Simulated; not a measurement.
Take HfO₂ in the CdI2 type structure (space group P-3m1, No. 164; a hypothetical phase, not in the database extracts checked; layered, stacked along the Cartesian z axis) as the base.

```
CELL_PARAMETERS angstrom
      3.20846     0.00000     0.00000
     -1.60423     2.77861     0.00000
      0.00000     0.00000     4.51490
ATOMIC_POSITIONS crystal
  Hf 0.00000 0.00000 0.00000
  O  0.33333 0.66667 0.21390
  O  0.66667 0.33333 0.78610
```

The values are results of an electronic-structure code, PBEsol-D3(BJ), PAW, cutoff 420 eV, no spin-orbit coupling, not measurements.

Free-standing slabs (3 atom(s) a layer) normal to the stacking axis with 15 Å of vacuum; in-plane cell relaxed.

One change was made to it. Results:

```csv
quantity,base,after
gap character,–,"indirect, K–Γ (67 % along) → M"
excess energy per area of both faces (slab less bulk energy over the cell's area: twice a surface energy),–,0.53 J/m²
in-plane lattice parameter a,6.063 bohr,6.064 bohr
smallest direct gap,4.85 eV,4.80 eV
```

Question: What was done to the base?
A) 1 layer
B) 2 layers
C) 3 layers

Answer: C, 3 layers. For comparison, the gap character in the other runs: 1 layer gives indirect, k = (0.167, 1/3, 0) in the run's primitive reciprocal basis → M; 2 layers gives indirect, K–Γ (59 % along) → M.

The slabs and the bulk share the same 12×12 in-plane k-mesh. With Hf present, leaving out spin-orbit coupling can change the band edges. Whether these cells are dynamically stable was not tested.
